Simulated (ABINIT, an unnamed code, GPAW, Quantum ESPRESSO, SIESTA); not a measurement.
**Code comparison for CsH (Pm-3m, 2 atoms in the cell)**

Self-consistent single point.

```yaml
crystal:
  lattice:
    - [3.81459, 0.00000, 0.00000]
    - [0.00000, 3.81459, 0.00000]
    - [0.00000, 0.00000, 3.81459]
  atoms:
    - { symbol: Cs, position: [0.00000, 0.00000, 0.00000] }
    - { symbol: H, position: [0.50000, 0.50000, 0.50000] }
```

Shared settings, as the unnamed code writes them: kpoints.mp_grid.grid = 1 1 1; scf.occupations.method = fixed. Potentials and cutoffs stand in the table.

```csv
code,model,pressure (GPa),cutoff
SIESTA,"LDA PW92, numerical atomic orbitals TZP, PseudoDojo LDA standard norm-conserving potentials (rewritten from UPF to PSML)",11.81,grid 350 Ry
unnamed code,"LDA (PW92), default PAW files made with PBE",14.30,420 eV
GPAW,"LDA (Perdew-Wang 92), GPAW PAW datasets LDA (gpaw-data 1.0.1)",14.35,850 eV
Quantum ESPRESSO,"LDA (PZ), GBRV 1.5 ultrasoft (LDA) pseudopotentials",14.22,40 Ry
ABINIT,"LDA (PW92), PAW (JTH v2.0 LDA PAW)",14.36,816 eV
```

The spread over the programs that give each value: pressure within 2.55 GPa.

SIESTA uses small atom-centred bases, whose incompleteness enters pressures, forces and empty levels differently from a plane-wave cutoff. The unnamed code's pressure is given at a fixed set of plane waves, as the other plane-wave codes print theirs. The same LDA comes in different parametrisations, which differ slightly. In the pressure, SIESTA (by 2.51) lies more than 1 GPa from the median of the plane-wave programs.

On the base mesh (7 7 7) the same programs gave: the unnamed code pressure -1.94 GPa, gap on the mesh 2.758 eV; Quantum ESPRESSO pressure -1.99 GPa, gap on the mesh 2.761 eV; ABINIT pressure -1.82 GPa; GPAW pressure -1.84 GPa; SIESTA pressure -1.71 GPa.

The table's pressures come from the Γ point alone and are far from converged: on the base mesh they change sign, and SIESTA then lies close to the other programs. Its large offset in the table therefore appears only with the one-point mesh and doesn't show how its basis does in a converged run.

The starting cell comes from a database of computed structures (which also holds hypothetical and non-ambient phases and stackings), without a prior relaxation at this level. Its lattice was rescaled by a random factor within 2.5 % of one.

Left out of this page: CP2K (on another mesh); Elk and FLEUR (not drawn, or without a comparable value).

Keys are those of the unnamed code.
